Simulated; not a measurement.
Start from TaC in the rock salt structure (space group Fm-3m, No. 225; a = 4.476 Å; relaxed with 0.1 eV smearing). Axes: x, y, z lie along the cube axes.

Computed with PBE (plane waves to 420 eV, PAW, without spin-orbit coupling), earlier PAW set.

It is then changed as follows: uniaxial strain ε_zz = −4.29 %, all other strain components held at zero; the atoms relax in the strained cell.

Question: Predict the stress tensor and what it implies for the stiffness.

Answer: Stress of the strained cell less that of the base (GPa, compression positive):
```
    6.0     0.0     0.0
    0.0     6.0     0.0
    0.0     0.0    39.3
```

Then −Δσ_ii/ε with ε = -0.0429 gives secant stiffness values (nonlinear terms included at this strain): C33 ≈ 916 GPa, C13 ≈ 139 GPa and C23 ≈ 139 GPa.

As a check, the harmonic strain energy −½ V₀ Δσ:ε is 59 meV/atom; the computed energy rise is 55 meV/atom.

No phonon test of stability was made. All final runs are without spin polarisation.

The program is an electronic-structure code.
